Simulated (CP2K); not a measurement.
Input and output of a self-consistent single point for HfC (P1, 2 atoms in the cell) (CP2K).

Method of the run: CP2K with PBEsol, GPW, DZVP-MOLOPT-SR-GTH basis, GTH-PBE potentials (GTH_POTENTIALS).

```
HfC
1.0
    3.27693     0.00000     0.00000
    1.63847     2.83791     0.00000
    1.63847     0.94597     2.67560
Hf C
1 1
Direct
  0.99959   0.00199   0.00347
  0.50041   0.49801   0.49654
```

Reference input (self-consistent single point, DFT PBE, GPW, DZVP-MOLOPT-SR-GTH basis, GTH-PBE potentials (GTH_POTENTIALS)): CUTOFF = 500 Ry; REL_CUTOFF = 60 Ry; SMEAR/METHOD = GAUSSIAN; SIGMA = 0.1 eV; KPOINTS/SCHEME = MONKHORST-PACK 10 10 10; GAMMA_CENTERED = T; XC_FUNCTIONAL = PBE; Hf/BASIS_SET = DZVP-MOLOPT-SR-GTH-q12; Hf/POTENTIAL = GTH-PBE-q12; C/BASIS_SET = DZVP-MOLOPT-SR-GTH-q4; C/POTENTIAL = GTH-PBE-q4; METHOD = GPW. This run's input differs from it in these lines:

```diff
@@ -43,3 +43,6 @@
     &XC
-      &XC_FUNCTIONAL PBE
+      &XC_FUNCTIONAL
+        &PBE
+          PARAMETRIZATION PBESOL
+        &END PBE
       &END XC_FUNCTIONAL
```

Log, with long lists cut:

```
 SCF WAVEFUNCTION OPTIMIZATION

  Step     Update method      Time    Convergence         Total energy    Change
     1 NoMix/Diag. 0.30E+00      -     1.68767036       -55.1675281240 -5.52E+01
     2 Broy./Diag. 0.30E+00      -     0.19809295       -55.0648312303  1.03E-01
     3 Broy./Diag. 0.30E+00      -     0.03458429       -55.1454539101 -8.06E-02
     4 Broy./Diag. 0.30E+00      -     0.02148227       -54.9685362195  1.77E-01
     5 Broy./Diag. 0.30E+00      -     0.00208837       -54.9087554884  5.98E-02
     6 Broy./Diag. 0.30E+00      -     0.00279181       -54.9234257102 -1.47E-02
     7 Broy./Diag. 0.30E+00      -     0.00006664       -54.9271763497 -3.75E-03
     8 Broy./Diag. 0.30E+00      -     0.00001151       -54.9272524283 -7.61E-05
     9 Broy./Diag. 0.30E+00      -     0.00000747       -54.9272393978  1.30E-05
    10 Broy./Diag. 0.30E+00      -     0.00000263       -54.9272438872 -4.49E-06
    11 Broy./Diag. 0.30E+00      -     0.00000012       -54.9272446326 -7.45E-07
  *** SCF run converged in    11 steps ***

  Overlap energy of the core charge distribution:               0.00000000153367
  Self energy of the core charge distribution:                -85.87366866861959
  Core Hamiltonian energy:                                     19.54880653030198
  Hartree energy:                                              19.18699181392724
  Exchange-correlation energy:                                 -7.78931496948180
  Smearing free energy correction:                             -0.00005934023920
  Fermi energy:                                                 0.41861138969854

  Total energy:                                               -54.92724463255165
  Total energy (extrapolated to sigma->0):                    -54.92721496243205

                     Mulliken Population Analysis

   [... lines left out ...]

 STRESS| Analytical stress tensor [bar]
 STRESS|                        x                   y                   z
 STRESS|      x       -7.16757657464E+04  -6.80586066809E+02  -2.35329562143E+02
 STRESS|      y       -6.80586066809E+02  -7.02049420124E+04   5.60567467660E+02
 STRESS|      z       -2.35329562143E+02   5.60567467660E+02  -7.10674625797E+04
 STRESS| 1/3 Trace                                            -7.09827234462E+04
```

The run converged in 11 iterations. Against the reference run the pressure goes from -2.14 to -7.10 GPa and the largest force goes from 0.208 to 0.214 eV/Å.

The starting cell comes from a database of computed structures (which also holds hypothetical and non-ambient phases and stackings), without a prior relaxation at this level. Its atoms were displaced at random from the sites of space group no. 225. Values carry the incompleteness of an atom-centred basis. The potentials were made for another functional than the one used. With a pressure of about -7 GPa the cell is away from its equilibrium volume at this level.

Cost on one core of a shared machine: roughly 60 s.
